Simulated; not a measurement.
The slab is Si(100) surface of dimers buckled in the p(2x2) pattern, one row of 4 dimers, 5 layers, bottom layer H-capped and fixed; cell 7.7 x 15.3 Å; F adsorbed with H on the dimer's other atom; about 7 Å thick over its heavy atoms, 24 atoms held; the lower dihydride is canted and the layers over it are shifted sideways by a few tenths of an Å, alike in all states. These are PBE-D3(BJ) (plane waves to 420 eV, PAW) values and carry that method's errors. Sampling: 2x1x1 k points. The slab states were run without spin polarisation. A thicker slab, a larger cell or a denser mesh can move such energies by a tenth of an eV or more. All energies are electronic energies at 0 K, without vibrations.

Step: F moves from one Si to another (interdimer, along the row). Start, atoms near the reaction:

| atom | x (Å) | y (Å) | z (Å) |
|---|---|---|---|
| Si(7) | 4.688 | 6.323 | 6.424 |
| Si(28) | 1.723 | 8.319 | 7.630 |
| Si(29) | 2.001 | 12.176 | 7.177 |
| Si(30) | 4.132 | 8.314 | 7.569 |
| Si(31) | 4.227 | 12.132 | 7.882 |
| Si(34) | 4.683 | 10.299 | 6.418 |
| Si(35) | 4.697 | 13.950 | 6.415 |
| Si(36) | 2.905 | 10.099 | 4.892 |
| Si(37) | 2.883 | 13.947 | 4.892 |
| F(56) | 4.716 | 8.294 | 9.093 |
| H(57) | 1.171 | 8.304 | 9.024 |

An image on its path:

```
atom    x (Å)   y (Å)  z (Å)
------  -----  ------  -----
Si(7)   4.688   6.396  6.548
Si(28)  1.586   8.363  7.576
Si(29)  1.436  12.134  7.865
Si(30)  3.968   8.477  7.521
Si(31)  3.654  12.077  7.169
Si(34)  4.655  10.225  6.162
Si(35)  4.713  14.024  6.428
Si(36)  2.744  10.117  4.817
Si(37)  2.825  13.951  4.920
F(56)   4.347   9.145  8.980
H(57)   1.141   8.337  9.008
```

**Question.** Which atoms feel the largest forces, and does the image come before the top or after it?

**Answer.** 
```
atom       Fx     Fy  Fz (eV/Å)
------  -----  -----  ---------
F(56)    0.22  -0.65       0.17
Si(31)  -0.02   0.16      -0.12
Si(30)   0.02  -0.01       0.14
```
The image lies before the top, +0.39 eV over the start.
